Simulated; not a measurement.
Structure of amorphous Si32O70H4 on silicon (001) (periodic cell): Atoms 1 to 90 are the crystal's; the lateral cell is the crystal's, and c was relaxed.

```yaml
crystal:
  lattice:
    - [11.60362, 0.00000, 0.00000]
    - [0.00000, 11.60362, 0.00000]
    - [0.00000, 0.00000, 25.73265]
  atoms:
    - { symbol: Si, position: [0.14110, 0.19661, 0.00940] }
    - { symbol: Si, position: [0.15113, 0.50581, 0.02024] }
    - { symbol: Si, position: [0.18318, 0.83175, 0.00693] }
    - { symbol: Si, position: [0.51324, 0.12137, 0.99985] }
    - { symbol: Si, position: [0.41905, 0.50493, 0.98878] }
    - { symbol: Si, position: [0.44921, 0.81891, 0.02370] }
    - { symbol: Si, position: [0.78970, 0.17059, 0.00609] }
    - { symbol: Si, position: [0.88050, 0.48511, 0.00791] }
    - { symbol: Si, position: [0.85303, 0.82717, 0.01081] }
    - { symbol: Si, position: [0.15290, 0.00374, 0.05190] }
    - { symbol: Si, position: [0.15687, 0.34167, 0.07022] }
    - { symbol: Si, position: [0.15506, 0.67635, 0.06528] }
    - { symbol: Si, position: [0.48560, 0.98981, 0.06696] }
    - { symbol: Si, position: [0.47390, 0.35818, 0.05285] }
    - { symbol: Si, position: [0.47948, 0.63929, 0.05953] }
    - { symbol: Si, position: [0.83296, 0.00014, 0.05686] }
    - { symbol: Si, position: [0.82732, 0.32758, 0.06272] }
    - { symbol: Si, position: [0.82931, 0.65463, 0.05717] }
    - { symbol: Si, position: [0.99926, 0.98382, 0.11239] }
    - { symbol: Si, position: [0.98924, 0.31621, 0.11823] }
    - { symbol: Si, position: [0.98864, 0.65794, 0.11553] }
    - { symbol: Si, position: [0.31265, 0.99175, 0.11550] }
    - { symbol: Si, position: [0.32875, 0.32875, 0.11678] }
    - { symbol: Si, position: [0.32253, 0.66212, 0.11726] }
    - { symbol: Si, position: [0.66336, 0.99025, 0.11029] }
    - { symbol: Si, position: [0.64825, 0.33380, 0.10708] }
    - { symbol: Si, position: [0.65528, 0.65365, 0.10856] }
    - { symbol: Si, position: [0.99964, 0.14690, 0.16748] }
    - { symbol: Si, position: [0.99301, 0.48857, 0.16658] }
    - { symbol: Si, position: [0.99450, 0.82324, 0.16743] }
    - { symbol: Si, position: [0.32668, 0.15845, 0.16745] }
    - { symbol: Si, position: [0.32412, 0.49496, 0.16890] }
    - { symbol: Si, position: [0.32605, 0.82616, 0.16955] }
    - { symbol: Si, position: [0.66140, 0.16222, 0.16116] }
    - { symbol: Si, position: [0.65781, 0.49175, 0.16444] }
    - { symbol: Si, position: [0.66100, 0.82212, 0.16181] }
    - { symbol: Si, position: [0.16402, 0.15955, 0.22244] }
    - { symbol: Si, position: [0.15828, 0.49360, 0.22085] }
    - { symbol: Si, position: [0.15984, 0.82272, 0.22243] }
    - { symbol: Si, position: [0.49745, 0.15370, 0.21671] }
    - { symbol: Si, position: [0.49396, 0.49153, 0.21896] }
    - { symbol: Si, position: [0.49796, 0.82044, 0.21824] }
    - { symbol: Si, position: [0.83012, 0.15767, 0.21581] }
    - { symbol: Si, position: [0.82661, 0.49188, 0.21693] }
    - { symbol: Si, position: [0.82649, 0.82875, 0.21499] }
    - { symbol: Si, position: [0.16708, 0.99100, 0.27396] }
    - { symbol: Si, position: [0.16459, 0.33057, 0.27413] }
    - { symbol: Si, position: [0.16085, 0.65521, 0.27611] }
    - { symbol: Si, position: [0.49876, 0.98649, 0.27040] }
    - { symbol: Si, position: [0.49681, 0.32094, 0.26887] }
    - { symbol: Si, position: [0.49840, 0.65462, 0.27291] }
    - { symbol: Si, position: [0.82845, 0.99124, 0.26941] }
    - { symbol: Si, position: [0.83920, 0.32388, 0.26871] }
    - { symbol: Si, position: [0.83305, 0.66350, 0.26484] }
    - { symbol: Si, position: [0.99640, 0.99133, 0.32251] }
    - { symbol: Si, position: [0.00051, 0.32892, 0.32835] }
    - { symbol: Si, position: [0.98615, 0.65989, 0.32435] }
    - { symbol: Si, position: [0.33638, 0.98886, 0.32656] }
    - { symbol: Si, position: [0.33404, 0.32613, 0.32471] }
    - { symbol: Si, position: [0.33237, 0.65547, 0.32772] }
    - { symbol: Si, position: [0.66444, 0.98212, 0.32232] }
    - { symbol: Si, position: [0.66989, 0.31349, 0.31659] }
    - { symbol: Si, position: [0.67644, 0.65565, 0.31890] }
    - { symbol: Si, position: [0.00070, 0.15511, 0.37534] }
    - { symbol: Si, position: [0.96315, 0.49833, 0.38104] }
    - { symbol: Si, position: [0.00583, 0.82639, 0.37660] }
    - { symbol: Si, position: [0.32878, 0.15962, 0.37689] }
    - { symbol: Si, position: [0.35615, 0.48916, 0.38038] }
    - { symbol: Si, position: [0.33706, 0.82036, 0.38092] }
    - { symbol: Si, position: [0.66459, 0.15123, 0.37197] }
    - { symbol: Si, position: [0.69389, 0.48207, 0.36322] }
    - { symbol: Si, position: [0.67311, 0.81450, 0.37486] }
    - { symbol: Si, position: [0.16017, 0.13570, 0.43026] }
    - { symbol: Si, position: [0.26699, 0.46381, 0.46366] }
    - { symbol: Si, position: [0.16768, 0.80394, 0.43247] }
    - { symbol: Si, position: [0.50123, 0.18046, 0.42513] }
    - { symbol: Si, position: [0.54279, 0.50171, 0.41780] }
    - { symbol: Si, position: [0.51147, 0.80735, 0.42988] }
    - { symbol: Si, position: [0.83150, 0.16686, 0.42360] }
    - { symbol: Si, position: [0.78830, 0.34840, 0.45925] }
    - { symbol: Si, position: [0.83963, 0.83654, 0.42744] }
    - { symbol: Si, position: [0.14564, 0.96752, 0.48918] }
    - { symbol: Si, position: [0.16516, 0.29160, 0.48921] }
    - { symbol: Si, position: [0.13316, 0.61450, 0.46918] }
    - { symbol: Si, position: [0.55192, 0.95897, 0.48463] }
    - { symbol: Si, position: [0.57483, 0.34324, 0.47090] }
    - { symbol: Si, position: [0.56095, 0.64871, 0.48234] }
    - { symbol: Si, position: [0.81862, 0.00471, 0.47854] }
    - { symbol: Si, position: [0.99058, 0.37041, 0.54861] }
    - { symbol: Si, position: [0.96621, 0.94584, 0.53746] }
    - { symbol: Si, position: [0.99311, 0.29556, 0.83092] }
    - { symbol: Si, position: [0.13368, 0.42415, 0.74658] }
    - { symbol: Si, position: [0.37168, 0.23419, 0.56565] }
    - { symbol: Si, position: [0.43408, 0.75156, 0.67774] }
    - { symbol: Si, position: [0.84198, 0.22681, 0.62885] }
    - { symbol: Si, position: [0.48975, 0.39310, 0.64335] }
    - { symbol: Si, position: [0.11119, 0.88700, 0.89365] }
    - { symbol: Si, position: [0.60147, 0.57007, 0.64098] }
    - { symbol: Si, position: [0.29377, 0.01426, 0.59586] }
    - { symbol: Si, position: [0.32188, 0.34864, 0.73562] }
    - { symbol: Si, position: [0.61414, 0.60337, 0.84325] }
    - { symbol: Si, position: [0.48784, 0.91059, 0.77725] }
    - { symbol: Si, position: [0.29217, 0.92054, 0.81326] }
    - { symbol: Si, position: [0.94979, 0.56872, 0.68479] }
    - { symbol: Si, position: [0.18212, 0.82338, 0.66463] }
    - { symbol: Si, position: [0.79554, 0.44471, 0.70490] }
    - { symbol: Si, position: [0.89872, 0.91880, 0.82327] }
    - { symbol: Si, position: [0.65244, 0.74285, 0.94992] }
    - { symbol: Si, position: [0.75571, 0.30155, 0.80537] }
    - { symbol: Si, position: [0.15570, 0.16271, 0.89922] }
    - { symbol: Si, position: [0.51442, 0.18239, 0.79039] }
    - { symbol: Si, position: [0.58955, 0.16205, 0.60984] }
    - { symbol: Si, position: [0.82619, 0.71251, 0.49947] }
    - { symbol: Si, position: [0.82949, 0.34138, 0.91422] }
    - { symbol: Si, position: [0.69085, 0.82892, 0.79385] }
    - { symbol: Si, position: [0.43527, 0.45135, 0.51840] }
    - { symbol: Si, position: [0.08804, 0.92978, 0.73012] }
    - { symbol: Si, position: [0.96400, 0.00331, 0.65836] }
    - { symbol: Si, position: [0.47670, 0.94008, 0.59899] }
    - { symbol: Si, position: [0.40272, 0.11548, 0.88924] }
    - { symbol: Si, position: [0.81387, 0.78578, 0.68870] }
    - { symbol: Si, position: [0.02297, 0.69059, 0.58051] }
    - { symbol: O, position: [0.48169, 0.58583, 0.52976] }
    - { symbol: O, position: [0.87939, 0.22922, 0.80607] }
    - { symbol: O, position: [0.78178, 0.41111, 0.76703] }
    - { symbol: O, position: [0.41174, 0.26404, 0.76572] }
    - { symbol: O, position: [0.66793, 0.68628, 0.79697] }
    - { symbol: O, position: [0.63076, 0.70234, 0.89126] }
    - { symbol: O, position: [0.97949, 0.86670, 0.87149] }
    - { symbol: O, position: [0.89113, 0.12267, 0.66545] }
    - { symbol: O, position: [0.95204, 0.36066, 0.88383] }
    - { symbol: O, position: [0.73583, 0.84598, 0.73351] }
    - { symbol: O, position: [0.81933, 0.45988, 0.40637] }
    - { symbol: O, position: [0.54171, 0.25901, 0.65059] }
    - { symbol: O, position: [0.93775, 0.26215, 0.58586] }
    - { symbol: O, position: [0.68375, 0.00047, 0.49863] }
    - { symbol: O, position: [0.46797, 0.06909, 0.94217] }
    - { symbol: O, position: [0.23758, 0.98579, 0.53852] }
    - { symbol: O, position: [0.22442, 0.95186, 0.64317] }
    - { symbol: O, position: [0.87868, 0.89068, 0.65875] }
    - { symbol: O, position: [0.45666, 0.24604, 0.01182] }
    - { symbol: O, position: [0.32433, 0.82366, 0.99358] }
    - { symbol: O, position: [0.47430, 0.84068, 0.72280] }
    - { symbol: O, position: [0.80757, 0.32907, 0.66872] }
    - { symbol: O, position: [0.83355, 0.22054, 0.94784] }
    - { symbol: O, position: [0.50358, 0.05237, 0.76587] }
    - { symbol: O, position: [0.29255, 0.19793, 0.89930] }
    - { symbol: O, position: [0.57108, 0.02777, 0.62723] }
    - { symbol: O, position: [0.49382, 0.62767, 0.68076] }
    - { symbol: O, position: [0.53780, 0.83305, 0.96439] }
    - { symbol: O, position: [0.49814, 0.18018, 0.85342] }
    - { symbol: O, position: [0.38045, 0.39499, 0.68276] }
    - { symbol: O, position: [0.11092, 0.76936, 0.61403] }
    - { symbol: O, position: [0.76749, 0.82094, 0.95698] }
    - { symbol: O, position: [0.64529, 0.23168, 0.78139] }
    - { symbol: O, position: [0.72474, 0.18511, 0.59736] }
    - { symbol: O, position: [0.29890, 0.15669, 0.60747] }
    - { symbol: O, position: [0.20661, 0.84083, 0.85042] }
    - { symbol: O, position: [0.68725, 0.68787, 0.50917] }
    - { symbol: O, position: [0.13169, 0.02478, 0.90434] }
    - { symbol: O, position: [0.92171, 0.78449, 0.54926] }
    - { symbol: O, position: [0.12269, 0.81753, 0.94841] }
    - { symbol: O, position: [0.96178, 0.60008, 0.62042] }
    - { symbol: O, position: [0.27057, 0.50010, 0.98450] }
    - { symbol: O, position: [0.29228, 0.74066, 0.67761] }
    - { symbol: O, position: [0.29479, 0.24082, 0.51428] }
    - { symbol: O, position: [0.04315, 0.10359, 0.03000] }
    - { symbol: O, position: [0.24578, 0.10060, 0.01764] }
    - { symbol: O, position: [0.09512, 0.20483, 0.84504] }
    - { symbol: O, position: [0.98207, 0.89883, 0.77064] }
    - { symbol: O, position: [0.20235, 0.97167, 0.76660] }
    - { symbol: O, position: [0.03959, 0.39382, 0.79082] }
    - { symbol: O, position: [0.91283, 0.69398, 0.71089] }
    - { symbol: O, position: [0.07502, 0.52011, 0.70738] }
    - { symbol: O, position: [0.40284, 0.37672, 0.58004] }
    - { symbol: O, position: [0.87664, 0.38477, 0.50514] }
    - { symbol: O, position: [0.03227, 0.54180, 0.43421] }
    - { symbol: O, position: [0.50683, 0.90861, 0.53925] }
    - { symbol: O, position: [0.80999, 0.45377, 0.95237] }
    - { symbol: O, position: [0.50201, 0.17978, 0.55905] }
    - { symbol: O, position: [0.47833, 0.07016, 0.46515] }
    - { symbol: O, position: [0.26485, 0.46032, 0.76844] }
    - { symbol: O, position: [0.18841, 0.30374, 0.71977] }
    - { symbol: O, position: [0.68099, 0.51646, 0.69187] }
    - { symbol: O, position: [0.99928, 0.99951, 0.59444] }
    - { symbol: O, position: [0.08790, 0.63574, 0.53025] }
    - { symbol: O, position: [0.34985, 0.00833, 0.85655] }
    - { symbol: O, position: [0.73227, 0.33787, 0.86676] }
    - { symbol: O, position: [0.65272, 0.14052, 0.99369] }
    - { symbol: O, position: [0.01979, 0.49607, 0.99191] }
    - { symbol: O, position: [0.47686, 0.81311, 0.62443] }
    - { symbol: O, position: [0.10750, 0.23235, 0.94948] }
    - { symbol: H, position: [0.52481, 0.90823, 0.94676] }
    - { symbol: H, position: [0.73908, 0.72674, 0.65016] }
    - { symbol: H, position: [0.64308, 0.65000, 0.98863] }
    - { symbol: H, position: [0.88054, 0.59810, 0.50500] }
```

All values below come from PBE, scalar-relativistic without spin-orbit coupling (plane waves to 420 eV, PAW).

The film was packed at random, melted and quenched on the CHGNet potential while the crystal's atoms were held, annealed with the faces free, and all was then relaxed with DFT. O atoms were pushed apart under 1.9 Å during the dynamics, to hinder bonds among them. The hot cell started wider than the set density and was brought back towards it in steps. It is the lowest in DFT energy of 8 quenches. It is a model cell: composition and starting density were chosen by hand. No dispersion term was used.

Neighbours within Si-Si 2.60 Å, Si-O 2.08 Å, Si-H 1.70 Å, O-O 1.58 Å, O-H 1.16 Å, H-H 0.90 Å count as bonded. Two cations that share two anions don't count as bonded, nor two that share one unless they lie closer than Si-Si 2.38 Å.

Which bonds join crystal and film, and how many per nm² of interface (two interfaces a cell)?

Si-O: 41 (15.2 per nm²), Si-Si: 3 (1.1 per nm²).

Give the coordination and bond lengths of the film's atoms.


| Property | Value |
|---|---|
| Mean coordination of Si by anions | 3.19 (8 with 2, 10 with 3, 14 with 4); 17 close contacts or bonds to cations besides |
| Mean coordination of O | 2.06 (66 with 2, 4 with 3) |
| Mean coordination of H | 1.00 (4 with 1) |
| Mean Si-O bond | 1.657 Å (spread 0.052 Å) |
| Mean Si-Si bond | 2.415 Å (spread 0.083 Å) |
| Mean Si-H bond | 1.478 Å (spread 0.006 Å) |
| Bond angle at Si | mean 108.8°, spread 8.6° |
| Bond angle at O | mean 135.4°, spread 18.2° |

How many Si atoms have 0, 1, 2, 3 and 4 or more oxygen neighbours?

0: 67, 1: 8, 2: 20, 3: 13, 4: 14.
